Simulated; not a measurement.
Subject: the energy of the free Rh sheet (cell A) over Rh (fcc, Fm-3m). Reaction: Rh (fcc) → cell A. A negative value means that the right-hand side lies lower. The value is per atom of the right-hand side.

Cell A: a sheet of composition Rh, 1 atom, square cell of 2.43 Å (5.9 Å²), symmetry P4/mmm, 0.0 Å thick under 16 Å of vacuum, in-plane vectors relaxed; planes from bottom to top: Rh; a model cell; spin state with PBE: no moments, k-point mesh 24×24×1.
```yaml
crystal:
  lattice:
    - [2.43127, 0.00000, 0.00000]
    - [0.00000, 2.43127, 0.00000]
    - [0.00000, 0.00000, 16.00000]
  atoms:
    - { symbol: Rh, position: [0.00000, 0.00000, 0.50000] }
```

Reference: Rh (fcc, Fm-3m), 1 atom in the cell; spin state with PBE: no moments, k-point mesh 28×28×28 on the run's own vectors. Conventional cell: a = 3.8321 Å, b = 3.8321 Å, c = 3.8321 Å, α = 90.00°, β = 90.00°, γ = 90.00°.

Plane-wave PAW calculations with the program, its PAW set soft_1, cutoff 420 eV. The structures are at rest with PBE. Neutral cells; Fermi-Dirac smearing of at most 0.10 eV in the solids, energies taken to zero width. A dispersion term (D3(BJ), or D4 for r2SCAN) was computed beside these levels and is taken off wherever the name lacks it. Nuclei at rest; no vibrational terms. Cell A has symmetry P4/mmm and got no random move, so less symmetric positions, which may lie lower, weren't tried.

Problem. What is the computed value (PBE)?

Solution. 1861 meV/atom, for Rh (fcc) → cell A.
